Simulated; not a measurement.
The reference is SrIF (space group P4/nmm, No. 129; a = 4.200 Å, c = 8.917 Å; a cell from a computed database, its experimental status unchecked; layered, stacked along the Cartesian z axis).

Levels (PAW): PBEsol (420 eV, no spin-orbit coupling); PBEsol+SOC (420 eV, spin-orbit coupling included).

The geometry is relaxed with PBEsol.

- PBEsol valence-band top at Γ = 0.00, 0.00, -0.23 eV
- PBEsol lowest conduction level above the VBM at special points = Γ 4.34 eV; Z 4.52 eV; M 4.78 eV; A 5.11 eV
- PBEsol gap character = direct at Γ

Task: Predict the valence-band top at Γ, lowest conduction level above the VBM at special points and gap character from PBEsol+SOC.

Result: The valence-band top at Γ (three highest Kramers pairs, from the VBM) goes from 0.00, 0.00, -0.23 eV to 0.00, -0.18, -0.47 eV; the lowest conduction level above the VBM at special points changes from Γ 4.34 eV; Z 4.52 eV; M 4.78 eV; A 5.11 eV to Γ 4.00 eV; Z 4.18 eV; M 4.44 eV; A 4.76 eV; the gap character stays direct at Γ.

Single points use the geometry relaxed with PBEsol. The spin-orbit shifts are approximate. Spin-orbit coupling, missing from the scalar runs, can matter with I. No phonon test of stability was made. No dispersion term is included in the PBEsol runs.
